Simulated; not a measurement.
Base system: PbTiO3 in the cubic perovskite structure (space group Pm-3m, No. 221; a = 3.936 Å). Axes: x, y, z lie along the cube axes.

All numbers come from Kohn–Sham DFT with the r2SCAN functional, run with PAW and 500 eV plane waves, no SOC, earlier PAW set.

Base values:

The band gap is 1.93 eV and the pressure comes out as 0.00 GPa.

It is then changed as follows: tensile biaxial strain of 1.24 % in the plane normal to [001], as in epitaxy on a mismatched substrate; the out-of-plane cell vector and the atoms relax.

### Question
Estimate the effect on the band gap, pressure and out-of-plane strain.

### Answer
The band gap falls by 0.08 eV (1.93 eV → 1.85 eV); the pressure (mean of the normal stresses, compression positive) goes from zero to -2.68 GPa; the out-of-plane strain amounts to -0.96 %.

Spin-orbit coupling, missing from the scalar runs, can matter with Pb. No phonon test of stability was made. All final runs are without spin polarisation. Many cubic perovskites are stable only at high temperature; tilts and polar distortions were not tested. This is not the structure that PbTiO3 has at room temperature and ambient pressure.
